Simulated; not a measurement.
## Cl on the 1x1 (101) surface of anatase TiO2 (cut with top plane O), one in a 1x1 cell, started at the site 'over Ti at depth 0.9 Å'

Host crystal: anatase TiO2, with a band gap (PBE, scalar-relativistic without spin-orbit coupling).

Level of theory: PBE (plane waves to 420 eV, PAW).

Slab: 19 atoms, 9.4 Å thick at the start under the adsorbate (thin: gaps and levels are the slab's own); k 6x4x1, smearing 0.01 eV, dipole-corrected; 7 atoms held, the rest relaxed; held to the part of the start's symmetry that mesh and held atoms allow; spin-polarised, ending with about 1.0 μB a cell; orders that need a larger cell were not tried, no spin-orbit, no U, no dispersion correction. At the end it is bonded to Ti. In PBE it is, or lies within 0.03 eV of, the lowest of the starts that converged.

The adsorption energy against ½ Cl2(g) is 0.93 eV. The gap of the slab on its k-mesh is 0.62 eV. The highest filled level below the top vacuum level is 7.65 eV. The change of the step from the bottom to the top vacuum level, against the clean slab is 0.52 eV and the energy released by relaxation is 0.15 eV. The height of the binding atom over the mean of the host atoms within 0.3 Å of the top one is 1.656 Å, the magnetic moment of the cell is 1.00 μB and the nearest host atoms of the binding atom is O at 2.35 Å, Ti at 2.52 Å, O at 3.19 Å. The largest move of a host atom is 0.18 Å and the cost is about 17 core-minutes (a rough figure).

A negative adsorption energy means that the adsorbate is more stable on the surface than in its reference.
